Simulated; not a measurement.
# The (210) surface of 3C silicon carbide in its 1x1 cell (cut with top plane C, bottom plane C), relaxed from an ideal cut (the real face may reconstruct), outermost plane spacing 0.49 Å in the ideal cut (one of several cuts of this face), with 1 C a cell over the bulk's ratio, from a spin-polarised start

The numbers are results of PBE (plane waves to 420 eV, PAW), not measurements.

Set-up: 23 atoms, C12Si11, 10.8 Å thick at the start; mesh 7x5x1; 0.025 eV smearing; dipole correction on; all atoms relaxed; held to the start's symmetry, so lower structures may exist; spin-polarised from one start with parallel moments (other orders not tried), no spin-orbit, no U. The starting moment vanished.

```yaml
ionisation potential (bulk valence edge below the top vacuum level): 6.58 eV
electron affinity (the ionisation potential less the bulk band gap): 5.21 eV
gap_of_the_slab_on_its_k_mesh: 0.55 eV
highest_filled_level_below_the_top_vacuum_level: 6.22 eV
energy_released_by_relaxation: 1.37 eV
magnetic_moment_of_the_cell: 0.00 μB
cost: very roughly 40 core-minutes
```
